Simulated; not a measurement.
Several settings converged on BaSnO3 (Pm-3m, 5 atoms in the cell)

```yaml
crystal:
  lattice:
    - [4.10764, 0.00000, 0.00000]
    - [0.00000, 4.10764, 0.00000]
    - [0.00000, 0.00000, 4.10764]
  atoms:
    - { symbol: Ba, position: [0.00000, 0.00000, 0.00000] }
    - { symbol: Sn, position: [0.50000, 0.50000, 0.50000] }
    - { symbol: O, position: [0.50000, 0.00000, 0.50000] }
    - { symbol: O, position: [0.00000, 0.50000, 0.50000] }
    - { symbol: O, position: [0.50000, 0.50000, 0.00000] }
```

Base method: PBEsol, default PAW files made with PBE (plane waves).

Base settings: basis.ecutwfc = 420 eV; kpoints.mp_grid.grid = 6 6 6; hamiltonian.xc = pbesol; hamiltonian.pseudopotentials = {kind: paw} (the program's default PAW files); scf.occupations.method = fermi_dirac; scf.occupations.width = 0.02 eV.

The count of work is k-points × plane waves × bands × iterations; it is no time. Core times come from one kind of shared machine, to one figure; runs under 30 s give none.

**Zone-centre phonons against the mesh**

In this ladder: scf.occupations.method = fixed; scf.occupations.width = default; phonons.method = dfpt; phonons.dielectric = true; phonons.rigid_motions = translations.

Frequencies are those of the unrelaxed cell, without the LO-TO term of polar crystals.

Only quantities that move along the ladder and can be compared are tabulated.

```tsv
kpoints.mp_grid.grid	highest zone-centre frequency (cm⁻¹)	lowest optical frequency (cm⁻¹)	core time / last (rough)
2 2 2	603.0	112.3	0.05
3 3 3	623.6	124.4	0.03
4 4 4	625.8	124.9	0.06
5 5 5	626.5	125.0	0.06
10 10 10	626.8	125.0	0.6
12 12 12	626.8	125.0	1
```

Coarsest kpoints.mp_grid.grid that holds the lowest optical frequency within 10 cm⁻¹ of the last step, with all finer ones: 3 3 3, at about 0.03 of the last step's time; the step before is off by 13 cm⁻¹.

Coarsest kpoints.mp_grid.grid that holds the highest zone-centre frequency within 5 cm⁻¹ of the last step, with all finer ones: 3 3 3, at about 0.03 of the last step's time; the step before is off by 24 cm⁻¹.

**The size of a vacancy's supercell**

On BaSnO₃ (Pm-3m, 10 atoms in the cell), and larger cells.

Steps: 2 x 1 x 1 supercell, one O atom taken out, nothing relaxed; 2 x 2 x 1 supercell, one O atom taken out, nothing relaxed; and so on, with the mesh thinned in proportion.

Only quantities that move along the ladder and can be compared are tabulated.

| atoms | energy of the cell with the vacancy less the whole one (holds the removed atom on the program's zero: only its change counts) (eV) | count of work / last | core time / last (rough) |
|---|---|---|---|
| 10 | 562.630 | 0.092 | – |
| 20 | 562.605 | 0.25 | 0.2 |
| 40 | 562.366 | 0.30 | 0.2 |
| 60 | 562.330 | 1.0 | 1 |

Smallest size that holds the energy of the cell with the vacancy less the whole one (holds the removed atom on the program's zero: only its change counts) within 0.1 eV of the last step, with all finer ones: 40, at 0.30 of the last step's count of work and about 0.2 of the last step's time; the step before is off by 0.28 eV.

On the base run: the starting cell has typed, rounded lattice constants, without a prior relaxation at this level. Its lattice was rescaled by up to half a per cent.

Left out of this page: 1 run of the series stopped by limits of time or memory.

Keys are those of the program.
